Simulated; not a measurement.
Given:

```xyz
2
Lattice="3.8683 0.0000 0.0000 0.0000 3.8683 0.0000 1.9342 -1.9342 2.7062" Properties=species:S:1:pos:R:3 pbc="T T T"
Zn     0.0000     0.0000     0.0000
S      3.8683     1.9342     1.3531
```

No spin polarisation.

Level of theory: PBE, PAW, cutoff 420 eV, without spin-orbit coupling. Settings: 10×10×10 k-points, 0.05 eV Fermi–Dirac smearing.

Problem. What is the computed hole mass?

Solution. 0.18 mₑ out of plane, 0.74 mₑ in plane (at Γ).

Problem. Estimate the mean in-plane stress (compression positive).

Solution. -0.4 GPa.

Problem. What valence-band top at Γ (three highest levels, from the VBM) does the calculation give?

Solution. 0.00, -0.04, -0.04 eV.

The levels and masses belong to the bands next to the band gap. The cells carry an imposed strain or load. Masses are band curvatures over ±0.01 Å⁻¹ around the edge. Whether these cells are dynamically stable was not tested. The cell was made from ZnS in the zinc blende structure (space group F-43m, No. 216) by this change: biaxial strain +0.50 %, plane normal [001], relaxed out of plane.
